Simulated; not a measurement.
The starting structures come from a database of crystals and need not be the phases stable at ambient conditions.

 Where the default PAW files enter, the runs use the earlier of the program's two default sets.

Inside the gap of an insulator the Bloch states are evanescent, with a wavenumber k + iκ along the transport direction.

```
S
1.0
    4.38149     0.00000     0.00000
    0.00000     7.45627     0.00000
    0.00000    -3.72814     6.45732
S
9
Direct
  0.50000   0.11497   0.11497
  0.83333   0.00000   0.88503
  0.16667   0.88503   0.00000
  0.26148   0.68558   0.45537
  0.59481   0.76980   0.31442
  0.92814   0.54463   0.23020
  0.73852   0.45537   0.68558
  0.40519   0.31442   0.76980
  0.07186   0.23020   0.54463
```

Space group of this cell: P3_221. The cell was relaxed by PBE-D3(BJ).

Transport runs along the normal of the first two printed cell vectors, the (100) plane of the conventional cell.

No gap correction and no spin-orbit coupling; mid-gap values are interpolated between computed energies.

Problem. Predict the band gap and the smallest decay constant κ at mid-gap from r2SCAN.

Solution. Gap 2.10 eV on a 8×6×6 mesh; κ = 0.331 1/Å, at (0.500, 0.000) of the in-plane reciprocal vectors. At the zone centre, at the nearest computed energy, the slowest state has κ = 0.45 1/Å.
